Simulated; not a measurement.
## Effect of tensor shear ε_xz = −1.53 % on TeO2

Take TeO₂ (space group P2_12_12_1, No. 19; a = 4.844 Å, b = 4.847 Å, c = 7.706 Å) as the base. Axes: x, y, z lie along a, b, c of the conventional cell.

It is then changed as follows: tensor shear ε_xz = −1.53 % (engineering shear γ = -0.0306); the atoms relax in the strained cell.

Computed with r2SCAN, scalar-relativistic without spin-orbit coupling, earlier PAW set. k-mesh 6×6×4 (Γ-centred); smearing 0.05 eV (Fermi–Dirac).

- Volume per atom = 15.07 Å³ (base 15.08 Å³)
- Space group = P2_1 (No. 4) (base P2_12_12_1 (No. 19))
- Shortest interatomic distance = 1.880 Å (base 1.882 Å)
- Energy relative to the base (free energy F) = +1.1 meV/atom
- Pressure (mean of the normal stresses, compression positive) = -0.02 GPa (base 0.00 GPa)
- Band gap = 3.51 eV (base 3.52 eV)
- Gap character = indirect, k = (0, 1/3, 0) in the run's primitive reciprocal basis → k = (0.167, 0.167, 0) in the run's primitive reciprocal basis
- Smallest direct gap = 3.56 eV (base 3.56 eV)
- Largest internal atomic displacement = 0.067 Å
- Stress (xx, yy, zz, yz, xz, xy; compression positive) = (-0.05, 0.01, -0.01, 0.00, 0.80, 0.00) GPa

Spin-orbit coupling, missing from the scalar runs, can matter with Te. Stability against distortions was not tested. k-point labels follow each cell's own Brillouin zone.
